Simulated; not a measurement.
Take Mo in the bcc (W type) structure (space group Im-3m, No. 229; relaxed with 0.1 eV smearing) as the base.

```xyz
1
Lattice="-1.5650 1.5650 1.5650 1.5650 -1.5650 1.5650 1.5650 1.5650 -1.5650" Properties=species:S:1:pos:R:3 pbc="T T T"
Mo     0.0000     0.0000     0.0000
```

Cartesian axes are those of the cell as printed.

Method: PBEsol, PAW, 420 eV (scalar-relativistic without spin-orbit coupling).

Strains are applied to the cell and any free atomic positions relax.

One change was made to it. Results:

| quantity | base | after |
|---|---|---|
| energy relative to the base (free energy F) | 0 meV/atom | +20 meV/atom |
| shortest interatomic distance | 2.711 Å | 2.738 Å |
| pressure (mean of the normal stresses, compression positive) | 0.0 GPa | -7.7 GPa |

**Question.** Name the change that was made.
A. uniaxial strain ε_zz = +1.00 %
B. uniaxial strain ε_zz = +3.00 %
C. uniaxial strain ε_zz = +1.50 %
D. uniaxial strain ε_zz = −0.50 %

**Answer.** B, uniaxial strain ε_zz = +3.00 %. For comparison, the energy relative to the base in the other runs: uniaxial strain ε_zz = +1.00 % gives +2.3 meV/atom; uniaxial strain ε_zz = −0.50 % gives +0.6 meV/atom; uniaxial strain ε_zz = +1.50 % gives +5.1 meV/atom.

Stability against distortions was not tested. The final runs are not spin-polarised.
